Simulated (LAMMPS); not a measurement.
System: a twist boundary about [110] in Si (diamond structure), boundary plane (110), in-plane axes [1-12] of one grain along [-112] of the other.

Computed with classical force field (static), pair style tersoff, file SiC_1994.tersoff (LAMMPS).

- boundary energy (lowest found): 1.03 J/m²
- excess volume: 0.23 Å
- Σ: 3
- rotation about the axis: 70.53 °
- disorientation (full cubic symmetry): 60.00 °
- largest excess energy of an atom: 0.46 eV
- lattice constant at 0 K: 5.432 Å
- cost: roughly 2.2 core-minutes

Potential: file SiC_1994.tersoff of the LAMMPS distribution; its header cites Tersoff, Phys Rev B, 49, 16349 (1994).

Caution: only 2 of 150 starts ended within 2% of the lowest energy, counting the lowest itself, so a lower structure may have been missed.
